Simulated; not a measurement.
# What uniaxial strain ε_zz = −5.63 % does to NiSi

The reference is NiSi (space group P2_13, No. 198; a = 4.468 Å; non-magnetic; a cubic FeSi-type cell from a computed database, not the ordinary orthorhombic MnP-type phase of NiSi). Axes: x, y, z lie along the cube axes.

One thing is altered: the cell is compressed by 5.63 % along z with no lateral relaxation; the atoms relax in the strained cell.

Method: PBEsol, PAW, cutoff 420 eV, no SOC. Γ-centred 11×11×11 mesh, Fermi–Dirac width 0.05 eV.

```json
[
 {"quantity": "volume per atom", "base": "11.15 Å³", "changed": "10.52 Å³", "shift": "-0.63 Å³"},
 {"quantity": "space group", "base": "P2_13 (No. 198)", "changed": "P2_12_12_1 (No. 19)", "shift": "–"},
 {"quantity": "shortest interatomic distance", "base": "234.2 pm", "changed": "228.4 pm", "shift": "-5.8 pm"},
 {"quantity": "energy relative to the base (free energy F)", "base": "0 meV/atom", "changed": "+31 meV/atom", "shift": "+31 meV/atom"},
 {"quantity": "pressure (mean of the normal stresses, compression positive)", "base": "0.0 GPa", "changed": "13.8 GPa", "shift": "+13.8 GPa"},
 {"quantity": "band gap", "base": "zero", "changed": "zero", "shift": "–"},
 {"quantity": "largest internal atomic displacement", "base": "–", "changed": "0.080 Å", "shift": "–"},
 {"quantity": "stress (xx, yy, zz, yz, xz, xy; compression positive) (rough)", "base": "–", "changed": "(11.0, 12.7, 17.7, 0.0, 0.0, 0.0) GPa", "shift": "–"}
]
```

Final structure:

```
CELL_PARAMETERS angstrom
      4.46807     0.00000     0.00000
      0.00000     4.46807     0.00000
      0.00000     0.00000     4.21651
ATOMIC_POSITIONS crystal
  Si 0.66263 0.14635 0.35163
  Si 0.83737 0.85365 0.85163
  Si 0.16263 0.35365 0.64837
  Si 0.33737 0.64635 0.14837
  Ni 0.33477 0.85574 0.64241
  Ni 0.16523 0.14426 0.14241
  Ni 0.83477 0.64426 0.35759
  Ni 0.66523 0.35574 0.85759
```

Cost of the whole job for the changed cell (relaxation, final SCF and bands): around 8 core-minutes (rough).

Without a gap, meshes like the base's 11×11×11 leave anisotropic stresses uncertain by several tenths of a GPa, and small strain energies with them. Stability against distortions was not tested. Starting moments died away, wholly or in part, for the base; another magnetic solution may exist. All final runs are without spin polarisation.
